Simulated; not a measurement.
NiAs-type CoSb was calculated with PBE (plane waves, PAW).

Settings: plane-wave cutoff 520 eV, 18×18×12 k mesh (along the axes of the cell as run), Fermi–Dirac smearing 0.05 eV, no spin polarisation, scalar-relativistic PAW data made under PBE.

Shape and atoms are relaxed at each volume.

Pressure at four volumes; x = ln(V/16.935 Å³). One pressure is withheld.

| V (Å³/atom) | x | P (GPa) |
|---|---|---|
| 16.257 | -0.0409 | 5.99 |
| 16.935 | 0.0000 | 0.00 |
| 17.273 | 0.0198 | -2.51 |
| 17.612 | 0.0392 | ? |

### Question
Pass a parabola P(x) through the three rows shown, estimate the bulk modulus and its pressure derivative near zero pressure, and predict the withheld pressure.

### Answer
Slopes between the rows: (0.00 − (5.99))/(0.0000 − (-0.0409)) = -146.45 and (-2.51 − (0.00))/(0.0198 − (0.0000)) = -126.77 GPa. Their difference over the span 0.0607 is c = 19.68/0.0607 = 324.2 GPa, so P(x) = 5.99 + (-146.45)(x − (-0.0409)) + 324.2 (x − (-0.0409))(x − (0.0000)). At the middle row B = −dP/dx = −[-146.45 + 324.2 × 0.0409] = 133.2 GPa, and B′ = dB/dP = 2c/B = 4.9. At x = 0.0392 the parabola gives -4.72 GPa; the run gives -4.74 GPa. The Birch–Murnaghan fit to the energies at all volumes has B0 = 133 GPa and B′ = 4.9.

Spin–orbit coupling is not included.

The program is a quantum-chemistry and plane-wave code.
